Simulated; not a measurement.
The parent structure is SnS₂ in the CdI2 type structure (space group P-3m1, No. 164; a = 3.626 Å, c = 5.574 Å; layered, stacked along the Cartesian z axis). Axes: x lies along a and z along c of the hexagonal cell.

The values are results of PBEsol-D3(BJ) (PAW, no spin-orbit coupling), not measurements.

Strains are applied to the cell and any free atomic positions relax; under biaxial strain the out-of-plane vector relaxes too.

One change was made to it. Results:

The band gap increases by 0.23 eV (0.96 eV → 1.19 eV); the smallest direct gap increases by 0.31 eV (1.58 eV → 1.89 eV).

Task: Which of these changes matches the shifts?
A. strain tensor (xx, yy, zz, yz, xz, xy) = (−0.89, −2.30, +1.19, +0.90, −1.93, +0.04) %
B. isotropic strain +0.35 %
C. biaxial strain −2.67 %, plane normal [001], relaxed out of plane
D. isotropic strain −0.67 %
E. strain tensor (xx, yy, zz, yz, xz, xy) = (+2.93, +2.20, −0.91, +1.06, −0.83, −1.19) %

Result: C, biaxial strain −2.67 %, plane normal [001], relaxed out of plane. For comparison, the band gap in the other runs: isotropic strain −0.67 % gives 0.94 eV; strain tensor (xx, yy, zz, yz, xz, xy) = (+2.93, +2.20, −0.91, +1.06, −0.83, −1.19) % gives 0.74 eV; isotropic strain +0.35 % gives 0.97 eV; strain tensor (xx, yy, zz, yz, xz, xy) = (−0.89, −2.30, +1.19, +0.90, −1.93, +0.04) % gives 1.01 eV.

No phonon test of stability was made.
